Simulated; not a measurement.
Terminations of the (100) surface of fcc Cu, measured from the surface 'clean 1x1'. Atoms come from or go to: Al: fcc Al, Au: fcc Au, Cr: bcc Cr, antiferromagnetic, Cu: fcc Cu, Mg: hcp Mg, Mn: fcc-type Mn, layered antiferromagnet, Os: hcp Os, Sb: rhombohedral Sb, Se: trigonal Se, Te: trigonal Te. ΔE is the energy of forming the row's surface from that one (negative: more stable at these reservoirs); the vacuum level's shift is aligned on the shared bottom. No zero-point or thermal terms. These are constructed structures in small cells; real faces may alloy, dewet or reconstruct in larger ones, and not all known structures of the face are among them. Slabs of about 9 Å with all that they carry, Fermi-Dirac smearing of 0.1 eV. Bottom of the slabs: a bare face, its two planes held. Relaxed from the named starts with such symmetry as they have, on meshes of like density; energies extrapolated to zero smearing; no spin-orbit coupling, no U. Spin-polarised runs, if any, are marked in brackets, and their order is one that fits the cell; the others ran without spin. The Cr layer lost its starting moment on every site, and its 1x1 cell can't hold antiferromagnetic order within the layer, which may lie lower. A dash marks a value that is undefined for that row (no clear gap, or no work function of a gapped slab) or was not read reliably on its mesh.

Level of theory: PBE (plane waves to 420 eV, PAW).

```json
[
 {"surface": "p(2x2) layer of Se, one a cell, on the site that continues the host's stacking", "atoms added per 1x1": "+0.25 Se", "ΔE per 1x1 (eV)": "(withheld)", "shift of the vacuum level (eV)": "0.45", "work function (eV)": "4.97"},
 {"surface": "a layer of Au in place of the third plane", "atoms added per 1x1": "+1 Au, -1 Cu", "ΔE per 1x1 (eV)": "(withheld)", "shift of the vacuum level (eV)": "-0.04", "work function (eV)": "4.44"},
 {"surface": "a pseudomorphic layer of Mg in the host's stacking", "atoms added per 1x1": "+1 Mg", "ΔE per 1x1 (eV)": "0.12", "shift of the vacuum level (eV)": "-0.51", "work function (eV)": "4.05"},
 {"surface": "a layer of Al in place of the second plane", "atoms added per 1x1": "+1 Al, -1 Cu", "ΔE per 1x1 (eV)": "(withheld)", "shift of the vacuum level (eV)": "0.06", "work function (eV)": "4.63"},
 {"surface": "c(2x2) layer of Sb, one a cell, on the site that continues the host's stacking", "atoms added per 1x1": "+0.5 Sb", "ΔE per 1x1 (eV)": "-0.38", "shift of the vacuum level (eV)": "-0.04", "work function (eV)": "4.50"},
 {"surface": "a layer of Mn in place of the third plane [spin, 3.3 μB a cell]", "atoms added per 1x1": "-1 Cu, +1 Mn", "ΔE per 1x1 (eV)": "0.46", "shift of the vacuum level (eV)": "-0.05", "work function (eV)": "4.51"},
 {"surface": "p(2x2), one Cu site of the top plane empty", "atoms added per 1x1": "-0.25 Cu", "ΔE per 1x1 (eV)": "(withheld)", "shift of the vacuum level (eV)": "-0.18", "work function (eV)": "4.35"},
 {"surface": "a layer of Mg in place of the third plane", "atoms added per 1x1": "-1 Cu, +1 Mg", "ΔE per 1x1 (eV)": "0.25", "shift of the vacuum level (eV)": "-0.07", "work function (eV)": "4.44"},
 {"surface": "a layer of Cr in place of the third plane [spin start, ended non-magnetic]", "atoms added per 1x1": "+1 Cr, -1 Cu", "ΔE per 1x1 (eV)": "(withheld)", "shift of the vacuum level (eV)": "-0.26", "work function (eV)": "4.38"},
 {"surface": "p(2x2) layer of Te, one a cell, on the site that continues the host's stacking", "atoms added per 1x1": "+0.25 Te", "ΔE per 1x1 (eV)": "-0.40", "shift of the vacuum level (eV)": "0.16", "work function (eV)": "4.69"},
 {"surface": "a pseudomorphic layer of Os in the host's stacking", "atoms added per 1x1": "+1 Os", "ΔE per 1x1 (eV)": "1.39", "shift of the vacuum level (eV)": "1.03", "work function (eV)": "5.55"},
 {"surface": "one added row of Cu in 4", "atoms added per 1x1": "+0.25 Cu", "ΔE per 1x1 (eV)": "0.07", "shift of the vacuum level (eV)": "-0.10", "work function (eV)": "4.44"}
]
```

Q: Some entries are withheld; supply them.

A: 
- p(2x2) layer of Se, one a cell, on the site that continues the host's stacking, ΔE per 1x1 (eV): -0.46
- a layer of Au in place of the third plane, ΔE per 1x1 (eV): 0.29
- a layer of Al in place of the second plane, ΔE per 1x1 (eV): -0.27
- p(2x2), one Cu site of the top plane empty, ΔE per 1x1 (eV): 0.11
- a layer of Cr in place of the third plane [spin start, ended non-magnetic], ΔE per 1x1 (eV): 0.75
